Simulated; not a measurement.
Start of a relaxation of (Sc,Ti)Al3 alloy cell Al6ScTi (Cu3Au (L1_2) type start), prepared with a machine-learned potential:

```yaml
crystal:
  lattice:
    - [8.09142, 0.00000, 0.00000]
    - [0.00000, 8.08593, 0.00000]
    - [0.00000, 0.00000, 8.08593]
  atoms:
    - { symbol: Ti, position: [0.00000, 0.00000, 0.00000] }
    - { symbol: Ti, position: [0.00000, 0.00000, 0.50000] }
    - { symbol: Sc, position: [0.00000, 0.50000, 0.00000] }
    - { symbol: Sc, position: [0.00000, 0.50000, 0.50000] }
    - { symbol: Sc, position: [0.50000, 0.00000, 0.00000] }
    - { symbol: Ti, position: [0.50000, 0.00000, 0.50000] }
    - { symbol: Sc, position: [0.50000, 0.50000, 0.00000] }
    - { symbol: Ti, position: [0.50000, 0.50000, 0.50000] }
    - { symbol: Al, position: [0.24651, 0.00000, 0.25560] }
    - { symbol: Al, position: [0.24651, 0.00000, 0.74440] }
    - { symbol: Al, position: [0.25564, 0.50000, 0.25589] }
    - { symbol: Al, position: [0.25564, 0.50000, 0.74411] }
    - { symbol: Al, position: [0.75349, 0.00000, 0.25560] }
    - { symbol: Al, position: [0.75349, 0.00000, 0.74440] }
    - { symbol: Al, position: [0.74436, 0.50000, 0.25589] }
    - { symbol: Al, position: [0.74436, 0.50000, 0.74411] }
    - { symbol: Al, position: [0.00000, 0.23975, 0.25124] }
    - { symbol: Al, position: [0.00000, 0.23975, 0.74876] }
    - { symbol: Al, position: [0.00000, 0.76025, 0.25124] }
    - { symbol: Al, position: [0.00000, 0.76025, 0.74876] }
    - { symbol: Al, position: [0.50000, 0.24876, 0.26025] }
    - { symbol: Al, position: [0.50000, 0.24876, 0.73975] }
    - { symbol: Al, position: [0.50000, 0.75124, 0.26025] }
    - { symbol: Al, position: [0.50000, 0.75124, 0.73975] }
    - { symbol: Al, position: [0.24436, 0.24411, 0.00000] }
    - { symbol: Al, position: [0.25349, 0.24440, 0.50000] }
    - { symbol: Al, position: [0.24436, 0.75589, 0.00000] }
    - { symbol: Al, position: [0.25349, 0.75560, 0.50000] }
    - { symbol: Al, position: [0.75564, 0.24411, 0.00000] }
    - { symbol: Al, position: [0.74651, 0.24440, 0.50000] }
    - { symbol: Al, position: [0.75564, 0.75589, 0.00000] }
    - { symbol: Al, position: [0.74651, 0.75560, 0.50000] }
```

The numbers are results of PBE (plane waves to 420 eV, PAW), not measurements. Spin–orbit coupling is left out; the runs are not spin-polarised. Its k-point mesh 4×4×4, Fermi–Dirac width 0.05 eV.

Held fixed: nothing of the cell; free forces relaxed under 0.03 eV/Å.

Problem. What does it relax into, and how much energy is released?

Solution. The energy falls by 0.106 eV, and the end has space group P4_2/mmc, which the start had and the run cannot lower.

```yaml
crystal:
  lattice:
    - [8.09245, 0.00000, 0.00000]
    - [0.00000, 8.08317, 0.00000]
    - [0.00000, 0.00000, 8.08317]
  atoms:
    - { symbol: Ti, position: [0.00000, 0.00000, 0.00000] }
    - { symbol: Ti, position: [0.00000, 0.00000, 0.50000] }
    - { symbol: Sc, position: [0.00000, 0.50000, 0.00000] }
    - { symbol: Sc, position: [0.00000, 0.50000, 0.50000] }
    - { symbol: Sc, position: [0.50000, 0.00000, 0.00000] }
    - { symbol: Ti, position: [0.50000, 0.00000, 0.50000] }
    - { symbol: Sc, position: [0.50000, 0.50000, 0.00000] }
    - { symbol: Ti, position: [0.50000, 0.50000, 0.50000] }
    - { symbol: Al, position: [0.24781, 0.00000, 0.25346] }
    - { symbol: Al, position: [0.24781, 0.00000, 0.74654] }
    - { symbol: Al, position: [0.25230, 0.50000, 0.25321] }
    - { symbol: Al, position: [0.25230, 0.50000, 0.74679] }
    - { symbol: Al, position: [0.75219, 0.00000, 0.25346] }
    - { symbol: Al, position: [0.75219, 0.00000, 0.74654] }
    - { symbol: Al, position: [0.74770, 0.50000, 0.25321] }
    - { symbol: Al, position: [0.74770, 0.50000, 0.74679] }
    - { symbol: Al, position: [0.00000, 0.24440, 0.25109] }
    - { symbol: Al, position: [0.00000, 0.24440, 0.74891] }
    - { symbol: Al, position: [0.00000, 0.75560, 0.25109] }
    - { symbol: Al, position: [0.00000, 0.75560, 0.74891] }
    - { symbol: Al, position: [0.50000, 0.24891, 0.25560] }
    - { symbol: Al, position: [0.50000, 0.24891, 0.74440] }
    - { symbol: Al, position: [0.50000, 0.75109, 0.25560] }
    - { symbol: Al, position: [0.50000, 0.75109, 0.74440] }
    - { symbol: Al, position: [0.24770, 0.24679, 0.00000] }
    - { symbol: Al, position: [0.25219, 0.24654, 0.50000] }
    - { symbol: Al, position: [0.24770, 0.75321, 0.00000] }
    - { symbol: Al, position: [0.25219, 0.75346, 0.50000] }
    - { symbol: Al, position: [0.75230, 0.24679, 0.00000] }
    - { symbol: Al, position: [0.74781, 0.24654, 0.50000] }
    - { symbol: Al, position: [0.75230, 0.75321, 0.00000] }
    - { symbol: Al, position: [0.74781, 0.75346, 0.50000] }
```
